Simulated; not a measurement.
# MoSe2, carrier doping

The parent structure is MoSe₂ (space group P6_3/mmc, No. 194; a = 3.305 Å, c = 13.096 Å; layered, stacked along the Cartesian z axis).

Carriers are added at fixed cell with a uniform background; the Fermi–Dirac width is that of 300 K.

All numbers come from Kohn–Sham DFT with the r2SCAN+rVV10 functional, run with PAW and 500 eV plane waves, no SOC.

Notes on the quantities. Fermi level from band edge: Fermi level relative to the doped band's edge (positive inside the band; to 0.05 eV).

| case | Fermi level from band edge | gap between the host's bands |
|---|---|---|
| undoped | – | 0.99 eV |
| electrons 2.0×10^21 cm⁻³ | +0.25 eV | 0.97 eV |
| electrons 3.0×10^21 cm⁻³ | +0.30 eV | 0.96 eV |
| electrons 5.0×10^21 cm⁻³ | +0.40 eV | 0.95 eV |
| holes 2.0×10^21 cm⁻³ | +0.45 eV | 1.00 eV |
| holes 3.0×10^21 cm⁻³ | +0.55 eV | 1.01 eV |
| holes 5.0×10^21 cm⁻³ | +0.65 eV | 1.01 eV |

Carriers are added with a uniform compensating background; total energy and stress of such cells depend on the potential's zero and are not compared; many-body gap narrowing is missing at this level. No phonon test of stability was made.
